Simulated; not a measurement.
# Mn3Pt: pressure series

Start from Mn3Pt (space group P6_3/mmc, No. 194; a = 5.1530 Å, c = 3.9997 Å; non-magnetic; a cell from a computed database, its experimental status unchecked).

Cell and atoms are relaxed at each pressure.

All numbers come from PBEsol (plane waves to 420 eV, PAW, spin-orbit coupling left out).

Notes on the quantities. enthalpy: H = E + PV relative to the base's energy.

| variant | shortest interatomic distance | enthalpy |
|---|---|---|
| base | 2.343 Å | – |
| pressure −2 GPa | 2.345 Å | -0.14 eV/atom |
| pressure −1 GPa | 2.344 Å | -0.07 eV/atom |
| pressure 0.3 GPa | 2.342 Å | +0.02 eV/atom |
| pressure 0.7 GPa | 2.342 Å | +0.05 eV/atom |
| pressure 1.5 GPa | 2.341 Å | +0.11 eV/atom |
| pressure 3 GPa | 2.339 Å | +0.21 eV/atom |
| pressure 5 GPa | 2.336 Å | +0.36 eV/atom |
| pressure 7.5 GPa | 2.333 Å | +0.53 eV/atom |
| pressure 10 GPa | 2.330 Å | +0.71 eV/atom |

Load acts through the strain it causes; cell and atoms are relaxed under it. Stability against distortions was not tested. Competing high-pressure phases were not computed. Starting moments died away, wholly or in part, for the base; antiferromagnetic order was not tried. All final runs are without spin polarisation. Known Mn3Pt is a cubic antiferromagnet with large Mn moments, so these values describe a hexagonal cell with its moments quenched, not the real compound; Mn moments would lengthen the distances and enlarge the volume, and with it the PV term.

The program is a code for electronic structure.
